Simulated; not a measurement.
**Se: element substitutions**

Consider Se (space group P3_121, No. 152; a = 4.039 Å, c = 5.120 Å as relaxed with PBEsol; made of chains).

Each row replaces one element on all its sites; cell and atoms are relaxed.

Levels (PAW, earlier PAW set): PBEsol (420 eV, no SOC); r2SCAN (500 eV, no SOC); PBEsol+SOC (420 eV, noncollinear with spin-orbit coupling).

Band gaps by level, all at the geometries relaxed with PBEsol:

```csv
case,PBEsol,r2SCAN,PBEsol+SOC
base,0.39 eV,0.67 eV,0.32 eV
Se → Rh,zero,zero,zero
Se → Pd,zero,zero,zero
Se → W,zero,zero,zero
```

Single points use the geometry relaxed with PBEsol. Differences between runs with and without spin-orbit coupling are approximate. No phonon test of stability was made. The runs without spin-orbit coupling are not spin-polarised. Rh (to Pm-3m), Pd (to Fm-3m) and W (to Im-3m) left the parent's chain structure on relaxing, each for a cubic metal with one atom per primitive cell. Rh ended as simple cubic, which isn't its ground state (fcc). No dispersion term is included in the PBEsol runs. PBEsol still draws the chains of Se too close together, and the gaps of Se here are far below the measured one. Rh and Pd have a high density of states at the Fermi level and may be magnetic at this level.
